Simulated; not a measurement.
```
CELL_PARAMETERS angstrom
      3.28548     0.00000     0.00000
     -1.64274     2.84531     0.00000
      0.00000     0.00000    53.66000
ATOMIC_POSITIONS crystal
  Se 0.66667 0.33333 0.17098
  W  0.33333 0.66667 0.20236
  Se 0.66667 0.33333 0.23372
  Se 0.33333 0.66667 0.29017
  W  0.00000 0.00000 0.32147
  Se 0.33333 0.66667 0.35282
  Se 0.00000 0.00000 0.40918
  W  0.66667 0.33333 0.44048
  Se 0.00000 0.00000 0.47183
  Se 0.66667 0.33333 0.52819
  W  0.33333 0.66667 0.55949
  Se 0.66667 0.33333 0.59084
  Se 0.33333 0.66667 0.64719
  W  0.00000 0.00000 0.67849
  Se 0.33333 0.66667 0.70984
  Se 0.00000 0.00000 0.76630
  W  0.66667 0.33333 0.79763
  Se 0.00000 0.00000 0.82902
```

Calculation: PBE+D3(BJ) (plane waves to 420 eV, PAW). Spin–orbit coupling is left out; with elements this heavy it can move edges by tenths of an eV. Its k-point mesh 12×12×1, Fermi–Dirac width 0.01 eV. A dipole correction is on.

**Question.** Name the layers and their stacking, and give its gap.

**Answer.** 6 layers of WSe2, started at parallel, shifted by (2/3,1/3) (WSe2 trigonal-prismatic (1H); facing atoms over hollows or bridges).
```
Item                                                                                                           Value
---------------------------------------------------------------------  ---------------------------------------------
step of the vacuum level across the stack (top less bottom)                                                 +0.35 eV
PBE gap over the mesh and listed points off it                         0.88 eV, indirect (lowest direct gap 1.31 eV)
valence and conduction edges under the vacuum level of the lower face                               4.50 and 3.62 eV
```
